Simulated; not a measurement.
## LaN (model structure, started from the zincblende type, F-43m, No. 216, 2 atoms in the cell)

Computed with HSE06 form with 35 % exact exchange (plane waves, PAW).

Settings: plane-wave cutoff 460 eV, 8×8×8 k mesh, Fermi–Dirac smearing 0.01 eV, scalar-relativistic PAW data made under PBE.

Cell (relaxed with PBEsol):

```cif
data_La4N4
_chemical_formula_sum 'N4 La4'
_space_group_name_H-M_alt 'F-43m'
_space_group_IT_number 216
_space_group_name_Hall 'F -4 2 3'
_cell_length_a 5.54645
_cell_length_b 5.54645
_cell_length_c 5.54645
_cell_angle_alpha 90.000
_cell_angle_beta 90.000
_cell_angle_gamma 90.000
loop_
_atom_site_label
_atom_site_type_symbol
_atom_site_symmetry_multiplicity
_atom_site_Wyckoff_symbol
_atom_site_fract_x
_atom_site_fract_y
_atom_site_fract_z
_atom_site_occupancy
N1 N 4 c 0.25000 0.25000 0.25000 1
La1 La 4 a 0.00000 0.00000 0.00000 1
```
(The calculation used a cell of 2 atoms; values per cell refer to that cell.)

```json
{
  "band_gap": "2.61 eV (on the SCF k mesh)",
  "smallest_direct_gap_on_the_k_points_sampled": "3.66 eV",
  "direct gap at Γ": "5.01 eV"
}
```

Note: the relaxation could raise the start's symmetry but not lower it, so the cell can be a saddle point; cell and atoms aren't relaxed at this level (pressure 2.0 GPa).

Spin–orbit coupling is not included.

Static lattice: no zero-point or thermal effects.

The result took about 3 core-minutes (a rough figure).

A model structure was made by putting elements into a prototype or built by hand; it is no filed structure, need not be a known phase, and can be a saddle point held by its symmetry.
